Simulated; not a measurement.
Unnamed-code run on ZnO (P6_3mc, 4 atoms in the cell): self-consistent single point.

Method: LDA (PW92), PAW files made with PBE (plane waves; the unnamed code).

```yaml
crystal:
  lattice:
    - [3.23735, 0.00000, 0.00000]
    - [-1.61868, 2.80363, 0.00000]
    - [0.00000, 0.00000, 5.22206]
  atoms:
    - { symbol: Zn, position: [0.66667, 0.33333, 0.50059] }
    - { symbol: Zn, position: [0.33333, 0.66667, 0.00059] }
    - { symbol: O, position: [0.66667, 0.33333, 0.87972] }
    - { symbol: O, position: [0.33333, 0.66667, 0.37972] }
```

Reference input (self-consistent single point, DFT, PBE, plane waves, PAW files): kpoints.mp_grid.grid = 6 6 4; hamiltonian.xc = pbe; hamiltonian.pseudopotentials = {kind: paw} (the program's default PAW files); scf.occupations.method = fermi_dirac; scf.occupations.width = 0.0007 Ry. This run's input differs from it in these lines:

Unnamed-code input:
```diff
@@ -14,3 +14,3 @@
 hamiltonian:
-  xc: pbe
+  xc: lda
   pseudopotentials: { paw: { folder: ./paw }, kind: paw }
```

Log, with long lists cut:

```
SCF iter   1: F=—  HF=-7604.888016 eV  |F-HF|=—  |Δ(HF+E_count)|=         —  Δρ=1.09e-1  dr2=3.06e0  ethr=3.10e-3  ⟨swp⟩=6.0  Hψ=2355  notcnv=0
all-band conjugate gradients solve this SCF's bands
preconditioner: auto → Resta (q_TF=auto, 2.606 Å⁻¹)
SCF iter   2: F=—  HF=-7604.025349 eV  |F-HF|=—  |Δ(HF+E_count)|=   8.63e-1  Δρ=2.24e-2  dr2=1.72e-1  ethr=3.10e-3  ⟨swp⟩=2.4  Hψ=1062  notcnv=0
   [... lines left out ...]
SCF iter   6: F=—  HF=-7603.909420 eV  |F-HF|=—  |Δ(HF+E_count)|=   2.49e-4  Δρ=6.94e-4  dr2=1.60e-4  ethr=5.29e-6  ⟨swp⟩=2.8  Hψ=860  notcnv=0
SCF iter   7: F=—  HF=-7603.909459 eV  |F-HF|=—  |Δ(HF+E_count)|=   3.92e-5  Δρ=1.58e-4  dr2=5.76e-6  ethr=4.43e-7  ⟨swp⟩=2.4  Hψ=807  notcnv=0
SCF iter   8: F=—  HF=-7603.909458 eV  |F-HF|=—  |Δ(HF+E_count)|=   4.00e-7  Δρ=1.87e-5  dr2=1.80e-7  ethr=1.60e-8  ⟨swp⟩=2.0  Hψ=781  notcnv=0
SCF iter   9: F=-7603.909458 eV  HF=-7603.909458 eV  |F-HF|=9.28e-11  |Δ(HF+E_count)|=   4.81e-8  Δρ=2.89e-6  dr2=4.66e-9  ethr=2.78e-10  ⟨swp⟩=4.7  Hψ=1934  notcnv=0
SCF 1 converged in 9 iterations: F = -7603.909458 eV  dr2 = 4.66e-9
Free energy (F): -7603.909458 eV
Internal energy: -7603.909458 eV  (E = F + TS)
E sigma→0 (E₀):  -7603.909458 eV
Fermi energy:    7.165115 eV
--- Forces (eV/Å), atoms counted from 1 ---
  atom   1  Zn     0.00000000     0.00000000     0.00227624
  atom   2  Zn     0.00000000    -0.00000000     0.00227624
  atom   3  O      0.00000000    -0.00000000    -0.00228837
  atom   4  O      0.00000000     0.00000000    -0.00228837
--- Stress (GPa, compression-positive) ---
       -6.575652       0.000000       0.000000
        0.000000      -6.575652       0.000000
        0.000000       0.000000      -6.374972
  P = ⅓ Tr σ = -6.5088 GPa (-65.088 kbar)
  The stress holds the Pulay correction. Without it, at fixed plane waves, as pw.x and ABINIT print it: P = -7.0728 GPa
```

The run converged in 9 iterations. Against the reference run the pressure goes from 5.62 to -6.51 GPa, the largest force stays at 0.002 eV/Å and the gap on the mesh goes from 0.797 to 0.726 eV.

The starting cell comes from a database of computed structures (which also holds hypothetical and non-ambient phases and stackings), without a prior relaxation at this level. With a pressure of about -7 GPa the cell is away from its equilibrium volume at this level. The unnamed code's pressure includes its estimate of the finite-basis (Pulay) stress. Without the estimate this run gives -7.07 GPa.
